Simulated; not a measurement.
Input and output of a self-consistent single point for LiCl (Fm-3m, 2 atoms in the cell) (unnamed code).

Method: PBE, PAW files (plane waves; the unnamed code).

```xyz
2
Lattice="0.0000 2.4803 2.4803 2.4803 0.0000 2.4803 2.4803 2.4803 0.0000" Properties=species:S:1:pos:R:3 pbc="T T T"
Li     0.0000     0.0000     0.0000
Cl     2.4803     2.4803     2.4803
```

Reference input (self-consistent single point, DFT, PBE, plane waves, PAW files): kpoints.mp_grid.grid = 11 11 11; hamiltonian.xc = pbe; hamiltonian.pseudopotentials = {kind: paw} (the program's default PAW files); scf.occupations.method = fermi_dirac; scf.occupations.width = 0.02 eV. This run's input differs from it in these lines:

Unnamed-code input:
```diff
@@ -10,3 +10,3 @@
 kpoints:
-  mp_grid: { grid: [11, 11, 11] }
+  mp_grid: { grid: [4, 4, 4] }
 hamiltonian:
```

Log, with long lists cut:

```
SCF iter   1: F=—  HF=-1287.770011 eV  |F-HF|=—  |Δ(HF+E_count)|=         —  Δρ=3.04e-2  dr2=1.96e-1  ethr=3.10e-3  ⟨swp⟩=6.9  Hψ=593  notcnv=0
all-band conjugate gradients solve this SCF's bands
preconditioner: auto → none
SCF iter   2: F=—  HF=-1287.771786 eV  |F-HF|=—  |Δ(HF+E_count)|=   1.78e-3  Δρ=1.44e-2  dr2=4.15e-2  ethr=1.96e-3  ⟨swp⟩=2.1  Hψ=169  notcnv=0
SCF iter   3: F=—  HF=-1287.778757 eV  |F-HF|=—  |Δ(HF+E_count)|=   6.97e-3  Δρ=2.17e-3  dr2=1.09e-3  ethr=4.15e-4  ⟨swp⟩=2.5  Hψ=132  notcnv=0
SCF iter   4: F=—  HF=-1287.778761 eV  |F-HF|=—  |Δ(HF+E_count)|=   3.43e-6  Δρ=4.07e-4  dr2=4.38e-5  ethr=1.09e-5  ⟨swp⟩=2.0  Hψ=125  notcnv=0
SCF iter   5: F=—  HF=-1287.778835 eV  |F-HF|=—  |Δ(HF+E_count)|=   7.44e-5  Δρ=4.84e-5  dr2=5.18e-7  ethr=4.38e-7  ⟨swp⟩=2.0  Hψ=103  notcnv=0
SCF iter   6: F=-1287.778835 eV  HF=-1287.778835 eV  |F-HF|=5.69e-9  |Δ(HF+E_count)|=   2.62e-7  Δρ=4.61e-6  dr2=4.07e-9  ethr=1.00e-9  ⟨swp⟩=5.9  Hψ=382  notcnv=0
SCF 1 converged in 6 iterations: F = -1287.778835 eV  dr2 = 4.07e-9
Free energy (F): -1287.778835 eV
Internal energy: -1287.778835 eV  (E = F + TS)
E sigma→0 (E₀):  -1287.778835 eV
Fermi energy:    6.027726 eV
--- Forces (eV/Å), atoms counted from 1 ---
  atom   1  Li    -0.00000000     0.00000000     0.00000000
  atom   2  Cl     0.00000000     0.00000000    -0.00000000
--- Stress (GPa, compression-positive) ---
        4.744975      -0.000000       0.000000
       -0.000000       4.744975      -0.000000
        0.000000      -0.000000       4.744975
  P = ⅓ Tr σ = 4.7450 GPa (47.450 kbar)
  The stress holds the Pulay correction. Without it, at fixed plane waves, as pw.x and ABINIT print it: P = 4.7404 GPa
```

The run converged in 6 iterations. Against the reference run the free energy rises by 4.7 meV/atom, the pressure goes from 4.57 to 4.74 GPa and the gap on the mesh goes from 6.868 to 6.835 eV. The lower gap comes from which points are sampled: the 4×4×4 mesh holds the L point, where its lowest conduction level lies, and the odd 11×11×11 mesh misses it.

The starting cell comes from a database of computed structures (which also holds hypothetical and non-ambient phases and stackings), without a prior relaxation at this level. Its lattice was rescaled by a random factor within 2.5 % of one. With a pressure of about 5 GPa the cell is away from its equilibrium volume at this level. The unnamed code's pressure includes its estimate of the finite-basis (Pulay) stress.
